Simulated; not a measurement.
Tl: stress against strain

Tl (hcp, P6_3/mmc, 31.476 Å³/atom at rest, c along z) under a strain ε along a direction in the basal plane (axis x), the other axes held. PBE in a plane-wave DFT program (PAW, default set), 420 eV, 18×18×11 Γ-centred mesh, Fermi-Dirac smearing 0.10 eV; no spin-orbit coupling. Ions are relaxed within the symmetry of each cell, but at ±0.50 % strain they stayed at their ideal hcp positions, which adds to the scatter of the rows. Stress is positive for a compressed cell.

Here s stands for strain and y for stress xx.

| strain (%) | stress xx (GPa) |
|---|---|
| -1.50 | 0.47 |
| -1.00 | 0.30 |
| -0.50 | 0.16 |
| 0.00 | 0.00 |
| 0.50 | -0.16 |
| 1.00 | -0.27 |
| 1.50 | -0.40 |
| 3.00 | ? |

The 7 complete rows are fitted with a straight line, y against s. Means: s 0, y 0.014. About the means, the sum of products is -2.0350 and the sum of squares of s is 7.0000; the slope is their ratio. Least squares gives y = 0.014 - 0.2907·s. Residuals (row less fit): 0.020, -0.005, 0.001, -0.014, -0.029, 0.007, 0.022; standard error 0.020 (degrees of freedom: 5). The slope gives the elastic constant C11 of about 29 GPa.

Predict the withheld y at s = 3.00 from the fit, and compare with the calculation.

y = 0.014 - 0.2907 × 3.0 = -0.858 GPa. The calculation gives -0.76 GPa, 0.098 GPa above the prediction (8.0 % of the range of y, the withheld row included). The row lies outside the fitted rows, so this is an extrapolation. From the scatter of the fitted rows alone, a prediction at this place has a standard error of 0.031 GPa, so the miss is 3.2 times that.

The miss has the sign expected if the crystal gets softer as it is stretched. In a metal these values are sensitive to mesh and smearing; energies are taken to zero smearing, stresses follow the free energy. Rows are the converged runs of the series near zero and its far end; series whose fitted rows scatter by over a few per cent of the range, as at a crossing or softening among them, aren't shown in this form. Most that stay on the fit to the last digits aren't either.
